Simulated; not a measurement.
Adsorption energy and surface dipole of Cl on the 1x1 (100) surface of monoclinic ZrO2 (cut with top plane 2 O), one in a 1x1 cell, started at the site 'hollow O-O-O', worked from the runs' numbers; total energies count from the potentials' own zero.

Host crystal: monoclinic ZrO2, with a band gap (PBE, scalar-relativistic without spin-orbit coupling).

All values below come from RPBE, at the PBE geometry (plane waves to 420 eV, PAW).

Slab: 25 atoms, 9.4 Å thick at the start under the adsorbate (thin: gaps and levels are the slab's own); k 4x4x1, smearing 0.01 eV, dipole-corrected; single point; no symmetry held, on the structure that PBE left; spin-polarised, ending with about 1.0 μB a cell; orders that need a larger cell were not tried, no spin-orbit, no U, no dispersion correction. The program's check for a lower electronic state was not made. At the end it is bonded to Zr. In PBE it is, or lies within 0.03 eV of, the lowest of the starts that converged; the order may differ at this level.

```
quantity                                                            value
----------------------------------------------------------  -------------
slab with the adsorbate                                     -43752.741 eV
clean slab, same cell and mesh                              -42669.706 eV
reference, ½ Cl2(g)                                          -1083.309 eV
area of the cell                                                 28.19 Å²
change of the step from the bottom to the top vacuum level       0.468 eV
```

Task: What is the adsorption energy against this reference?

Result: E(slab + adsorbate) − E(slab) − E(reference) = 0.27 eV, so in this state the adsorbate is less stable than in the reference, at a coverage of 3.55 a nm².

Task: What dipole does adsorption add to the slab along the outward normal (Helmholtz relation, ε₀ = 0.005526 e/(V·Å))?

Result: p = −ε₀·A·ΔV = -0.073 e·Å = -0.35 D; its negative end points to the vacuum, which raises the vacuum level.
